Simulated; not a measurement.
Starting structure for OH on the 1x1 (111) surface of fcc Ir, one in a 2x2 cell, started at the site 'hollow Ir-Ir-Ir over Ir at depth 2.2 Å'.

```xyz
18
Lattice="5.4744 0.0000 0.0000 -2.7372 4.7410 0.0000 0.0000 0.0000 26.0000" Properties=species:S:1:pos:R:3 pbc="T T T"
Ir     0.0000     1.5803     9.7031
Ir    -1.3686     3.9508     9.7031
Ir     2.7372     1.5803     9.7031
Ir     1.3686     3.9508     9.7031
Ir     1.3686     0.7902    11.8962
Ir     0.0000     3.1606    11.8962
Ir     4.1058     0.7902    11.8962
Ir     2.7372     3.1606    11.8962
Ir     0.0000     0.0000    14.1038
Ir    -1.3686     2.3705    14.1038
Ir     2.7372     0.0000    14.1038
Ir     1.3686     2.3705    14.1038
Ir     0.0000     1.5803    16.2969
Ir    -1.3686     3.9508    16.2969
Ir     2.7372     1.5803    16.2969
Ir     1.3686     3.9508    16.2969
O      1.3686     2.3705    17.6969
H      1.9186     2.3705    18.4969
```

Method: PBE (plane waves to 420 eV, PAW).

Slab: 18 atoms, 6.6 Å thick at the start under the adsorbate (thin: gaps and levels are the slab's own); k 6x6x1, smearing 0.1 eV, dipole-corrected; 8 atoms held, the rest relaxed; symmetry of the start imposed; no spin, no spin-orbit, no U, no dispersion correction. Held atoms (counted from 1): 1, 2, 3, 4, 5, 6, 7, 8.

Task: Which atoms move most when this structure relaxes, how far, and what energy is gained?

Result: the energy falls by 0.90 eV. At the end it is bonded to 2 Ir. In PBE it is, or lies within 0.03 eV of, the lowest of the starts that converged. Moves over a fifth of the largest (Å, atoms counted from 1):

| atom | Δx | Δy | Δz |
|---|---|---|---|
| H18 | 0.90 | 0.84 | -0.04 |
| O17 | 0.67 | 0.39 | 0.37 |

Path of the relaxation:

| step | E − E_final (eV) | largest force component (eV/Å) |
|---|---|---|
| 1 | 0.904 | 2.060 |
| 3 | 0.440 | 0.603 |
| 4 | 0.360 | 0.633 |
| 6 | 0.198 | 0.969 |
| 8 | 0.059 | 0.613 |
| 10 | 0.021 | 0.751 |
| 11 | 0.001 | 0.084 |
| 13 | 0.000 | 0.014 |
